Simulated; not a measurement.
For spinel CdAl2O4, r²SCAN (PAW) gives:

| Property | Value |
|---|---|
| equilibrium lattice constant a | 8.375 Å |
| cohesive energy | 5.50 eV/atom |
| band gap at the measured cell (atoms relaxed with PBEsol) | 3.47 eV |

What does PBE0 (plane waves, PAW) give for the same quantities?


- lattice constant a: 8.366 Å (falls by 0.1 %)
- cohesive energy: 5.20 eV/atom (decreases by 0.30 eV/atom)
- band gap at the measured cell (atoms relaxed with PBEsol): 5.26 eV (rises by 1.79 eV)

Changes are worked out from the printed values.

Unless a cell is named, each level is at its own relaxed cell (r²SCAN 10.49, PBE0 10.46 Å³/atom).

Levels without +SOC have no spin–orbit coupling; where heavier elements are present it shifts gaps, mostly down, and can invert bands. Density-functional gaps are differences of (generalised) Kohn–Sham levels.

The program's density-functional and Hartree–Fock values are scalar-relativistic unless marked +SOC, with PAW data made under PBE.
